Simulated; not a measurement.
Consider BeS in the zinc blende structure (space group F-43m, No. 216).

```xyz
2
Lattice="0.0000 2.4190 2.4190 2.4190 0.0000 2.4190 2.4190 2.4190 0.0000" Properties=species:S:1:pos:R:3 pbc="T T T"
S      3.6285     3.6285     3.6285
Be     0.0000     0.0000     0.0000
```

Cartesian axes are those of the cell as printed.

Levels (PAW): PBEsol (420 eV, no spin-orbit coupling); HSE06 (420 eV, no spin-orbit coupling).

Its gap is 2.91 eV with PBEsol and 4.04 eV with HSE06.

It is then changed as follows: strain tensor (xx, yy, zz, yz, xz, xy) = (−0.22, −0.67, −1.68, +0.96, +0.45, −1.33) %, atoms relaxed at fixed cell.

With PBEsol the gap becomes 2.60 eV.

Problem. If the HSE06 correction stayed the same, what would the HSE06 gap be, and what does the HSE06 run give?

Solution. A rigid correction of +1.13 eV gives 3.73 eV. The HSE06 run gives 3.72 eV, so the two effects roughly add.

Single points use the geometry relaxed with PBEsol. The hybrid gap comes from the SCF mesh plus the semilocal run's edge points and a few special points and is an upper bound. No phonon test of stability was made.
